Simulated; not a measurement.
Start of a relaxation of (Hf,Ce)O2 alloy cell Ce3HfO8 (mixed cations on the polar orthorhombic Pca2_1 structure, which lowers the symmetry), prepared with a machine-learned potential:

```yaml
crystal:
  lattice:
    - [5.41280, 0.00000, -0.04231]
    - [0.00000, 10.86029, 0.00000]
    - [-0.04140, 0.00000, 5.40276]
  atoms:
    - { symbol: Ce, position: [0.49447, 0.37725, 0.29361] }
    - { symbol: Hf, position: [0.51086, 0.86798, 0.27257] }
    - { symbol: Ce, position: [0.99805, 0.37719, 0.79487] }
    - { symbol: Ce, position: [0.00244, 0.87225, 0.78775] }
    - { symbol: Ce, position: [0.49805, 0.12281, 0.79487] }
    - { symbol: Ce, position: [0.50244, 0.62775, 0.78775] }
    - { symbol: Ce, position: [0.99447, 0.12275, 0.29361] }
    - { symbol: Hf, position: [0.01086, 0.63202, 0.27257] }
    - { symbol: O, position: [0.77839, 0.51670, 0.08294] }
    - { symbol: O, position: [0.76585, 0.00316, 0.02567] }
    - { symbol: O, position: [0.70393, 0.48236, 0.58446] }
    - { symbol: O, position: [0.70698, 0.97730, 0.51662] }
    - { symbol: O, position: [0.20393, 0.01764, 0.58446] }
    - { symbol: O, position: [0.20698, 0.52270, 0.51662] }
    - { symbol: O, position: [0.27839, 0.98330, 0.08294] }
    - { symbol: O, position: [0.26585, 0.49684, 0.02567] }
    - { symbol: O, position: [0.25012, 0.26397, 0.54399] }
    - { symbol: O, position: [0.31181, 0.77341, 0.53556] }
    - { symbol: O, position: [0.24268, 0.24075, 0.04400] }
    - { symbol: O, position: [0.23443, 0.73947, 0.05395] }
    - { symbol: O, position: [0.74268, 0.25925, 0.04400] }
    - { symbol: O, position: [0.73443, 0.76053, 0.05395] }
    - { symbol: O, position: [0.75012, 0.23603, 0.54399] }
    - { symbol: O, position: [0.81180, 0.72659, 0.53556] }
```

Method: PBE (plane waves to 420 eV, PAW). No spin–orbit coupling; the runs are not spin-polarised; cerium has no Hubbard term. Its k-point mesh 4×2×4, Fermi–Dirac width 0.01 eV.

Held fixed: nothing of the cell; free forces relaxed under 0.03 eV/Å.

What does it relax into, and how much energy is released?

The energy falls by 0.033 eV, and the end has space group Pc, which the start had and the run cannot lower.

```yaml
crystal:
  lattice:
    - [5.42377, 0.00000, -0.02777]
    - [0.00000, 10.84796, 0.00000]
    - [-0.02706, 0.00000, 5.39115]
  atoms:
    - { symbol: Ce, position: [0.49628, 0.37660, 0.29531] }
    - { symbol: Hf, position: [0.50840, 0.87046, 0.28251] }
    - { symbol: Ce, position: [0.99750, 0.37695, 0.79612] }
    - { symbol: Ce, position: [0.00125, 0.87288, 0.78987] }
    - { symbol: Ce, position: [0.49750, 0.12305, 0.79612] }
    - { symbol: Ce, position: [0.50125, 0.62712, 0.78987] }
    - { symbol: Ce, position: [0.99628, 0.12340, 0.29531] }
    - { symbol: Hf, position: [0.00840, 0.62954, 0.28251] }
    - { symbol: O, position: [0.78115, 0.51612, 0.07544] }
    - { symbol: O, position: [0.77054, 0.00544, 0.02683] }
    - { symbol: O, position: [0.71393, 0.48627, 0.57476] }
    - { symbol: O, position: [0.71276, 0.98092, 0.51940] }
    - { symbol: O, position: [0.21393, 0.01373, 0.57476] }
    - { symbol: O, position: [0.21276, 0.51908, 0.51940] }
    - { symbol: O, position: [0.28115, 0.98388, 0.07544] }
    - { symbol: O, position: [0.27054, 0.49456, 0.02683] }
    - { symbol: O, position: [0.25284, 0.26119, 0.54560] }
    - { symbol: O, position: [0.30426, 0.76927, 0.53366] }
    - { symbol: O, position: [0.24192, 0.24183, 0.04484] }
    - { symbol: O, position: [0.21916, 0.73756, 0.05167] }
    - { symbol: O, position: [0.74192, 0.25817, 0.04484] }
    - { symbol: O, position: [0.71916, 0.76244, 0.05167] }
    - { symbol: O, position: [0.75284, 0.23881, 0.54560] }
    - { symbol: O, position: [0.80426, 0.73073, 0.53366] }
```
